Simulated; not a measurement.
# Response to strain in BaS

The reference is BaS in the rock salt structure (space group Fm-3m, No. 225).

```yaml
crystal:
  lattice:
    - [0.00000, 3.21440, 3.21440]
    - [3.21440, 0.00000, 3.21440]
    - [3.21440, 3.21440, 0.00000]
  atoms:
    - { symbol: Ba, position: [0.00000, 0.00000, 0.00000] }
    - { symbol: S, position: [0.50000, 0.50000, 0.50000] }
```

Cartesian axes are those of the cell as printed.

Strains are applied to the cell and any free atomic positions relax; under biaxial strain the out-of-plane vector relaxes too.

Computed with PBE (PAW; 420 eV plane waves; spin-orbit coupling left out).

Notes on the quantities. energy relative to the base: free energy F.

| biaxial strain, plane normal [111], relaxed out of plane (%) | energy relative to the base (meV/atom) |
|---|---|
| -2.5 | 9.4 |
| -2.08 | 6.5 |
| -1.67 | 4.1 |
| -1.25 | 2.3 |
| -0.83 | 1.0 |
| -0.42 | ? |
| 0 | 0.0 |

**Question.** Fit ΔE = Aε² + Bε³ (ε in %) to the rows shown and predict the withheld row.

**Answer.** Least squares on the printed values gives A = 1.43 and B = -0.030 meV/atom (largest residual 0.0 meV/atom); this predicts 0.3 meV/atom, and the run gives 0.3 meV/atom, in agreement.

Whether these cells are dynamically stable was not tested.
